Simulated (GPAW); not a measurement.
Troubleshooting GPAW: a failed run on the (001) slab of HgPd (cut from a parent of space group no. 123; 4 atoms in the cell). The aim is a self-consistent single point with DFT PBE, plane waves, GPAW PAW datasets PBE (gpaw-data 1.0.1).

Cell that was meant: a = 3.0938 Å, b = 3.0938 Å, c = 21.6621 Å, α = 90.00°, β = 90.00°, γ = 90.00°.

Part of the input:

```python
from ase import Atoms
from gpaw import GPAW

atoms = Atoms(['Hg', 'Hg', 'Pd', 'Pd'],
              cell=[[3.093841, 0.000000, 0.000000],
[...]
                         [0.000000, 0.000000, 13.662092],
                         [1.546920, 1.546920, 8.000008],
                         [1.546920, 1.546920, 11.774694]],
              pbc=(True, True, False))

calc = GPAW(mode={'name': 'pw', 'ecut': 550},
            xc='PBE',
            kpts={'size': (7, 7, 2), 'gamma': True},
            occupations={'name': 'fermi-dirac', 'width': 0.05},
            nbands=-10,
            convergence={'density': 1e-05},
[...]
forces = atoms.get_forces()
print('Forces (eV/Ang):')
print(forces.round(5))
```

Output (repeated stretches shortened):

```
Input parameters:
  convergence: {density: 1e-05}
  kpts: {gamma: True,
         size: (7, 7, 2)}
  maxiter: 100
  mode: {ecut: 550,
         name: pw}
  nbands: -10
  occupations: {name: fermi-dirac,
                width: 0.05}
  symmetry: {symmorphic: False,
             tolerance: 0.0005}
  xc: PBE

species:
  Hg:
    name: Mercury
    Z: 80.0
    valence: 18
    core: 62
    charge: 0.0
    file: Hg.PBE.gz

    # Using partial waves for Hg as LCAO basis

  Pd:
    name: Palladium
    Z: 46.0
    valence: 16
    core: 30
    charge: 0.0
    file: Pd.PBE.gz

    # Using partial waves for Pd as LCAO basis

Reference energy: -1340766.538891  # eV

Spin-paired calculation

Convergence criteria:
 Maximum [total energy] change in last 3 cyles: 0.0005 eV / valence electron
 Maximum integral of absolute [dens]ity change: 1e-05 electrons / valence electron
 Maximum integral of absolute [eigenst]ate change: 4e-08 eV^2 / valence electron
 Maximum number of scf [iter]ations: 100

Traceback (most recent call last):
   [... frames left out ...]
ValueError: K-points can only be used with PBCs!
```

Task: Read the log: what does the program object to, and what is the fix?

Result: The fault is k-points along the vacuum direction; here the program stops on it instead of giving results. To fix it, use one k-point across the vacuum. The program stopped before any SCF iteration.

The sound input it was made from differs as follows (other fixes are possible):
```diff
+from ase.units import GPa
-              pbc=(True, True, False))
+              pbc=True)
-            kpts={'size': (7, 7, 2), 'gamma': True},
+            kpts=(7, 7, 1),
+stress = atoms.get_stress()
+print('Stress (GPa, Voigt):', (stress / GPa).round(4))
```

With that input, the run converged in 29 iterations: free energy E − TS (from the program's reference atoms) -9.0344 eV; Fermi level (on the code's own zero) 0.24 eV; pressure averaged over the cell with its vacuum -1.03 GPa; largest force (vector length) 0.648 eV/Å (DFT PBE, plane waves, GPAW PAW datasets PBE (gpaw-data 1.0.1)).

On the sound input: the starting cell comes from a database of computed structures (which also holds hypothetical and non-ambient phases and stackings), without a prior relaxation at this level. The slab is cut from that crystal, and its faces are unrelaxed. Its lattice was rescaled in the plane by a random factor within 2.5 % of one. Spin-orbit coupling is off. Spin polarisation is off. The two faces of this cut differ, and no dipole correction was used.
